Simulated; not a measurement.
Data:

```yaml
crystal:
  lattice:
    - [0.10939, 1.88006, 1.88006]
    - [1.88006, 0.10939, 1.88006]
    - [1.88006, 1.88006, 0.10939]
  atoms:
    - { symbol: C, position: [0.99872, 0.99872, 0.99872] }
    - { symbol: C, position: [0.25128, 0.25128, 0.25128] }
```

These are PBE, rigid bands (plane waves, PAW, scalar-relativistic) values and carry that method's errors. Condition of this run: uniaxial stress along [111] of -77 GPa (compression positive) (the target of the relaxation). Geometry: cell and atoms relaxed with PBEsol, then loaded as said.

Question: Predict the hole conductivity mass n e² τ/σ_xx of dilute holes at 300 K, with x the Cartesian axis of the lattice vectors above.

Answer: 0.23 mₑ. This is for the xx component only: the conductivity tensor has large off-diagonal terms, so holes are much lighter along [111] and heavier across it.

Question: What conductivity effective mass, n e² τ/σ_xx along the same axis, do dilute electrons have at 300 K?

Answer: 0.21 mₑ. Electrons too are much lighter along [111] than across it.

Question: And the band gap?

Answer: 3.03 eV at this level; semilocal functionals usually fall short of the measured gap.

Rigid bands, one relaxation time for all states, no polarons. Spin-orbit coupling is left out. Geometry: cell and atoms relaxed with PBEsol.
